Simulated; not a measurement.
The reference is BN in the h-BN type structure (space group P6_3/mmc, No. 194; a = 2.501 Å, c = 6.526 Å; layered, stacked along the Cartesian z axis).

The change: the layers are restacked (one layer a cell, next layer shifted by a/√3 one way, start R3m; a/√3 is a third of the long diagonal of a hexagonal layer's cell, and shifts in brackets are in units of the in-plane vectors) and relaxed.

Levels (PAW): r2SCAN+rVV10 (500 eV, no spin-orbit coupling); HSE06 (420 eV, scalar-relativistic without spin-orbit coupling).

The geometry is relaxed with r2SCAN+rVV10.

| Property | Value |
|---|---|
| r2SCAN+rVV10 band gap | 4.63 eV |

Task: Predict the band gap from HSE06.

Result: The band gap rises by 0.78 eV to 5.41 eV.

Single points use the geometry relaxed with r2SCAN+rVV10. HSE06 gaps are upper bounds (no full band path). Stability against distortions was not tested.
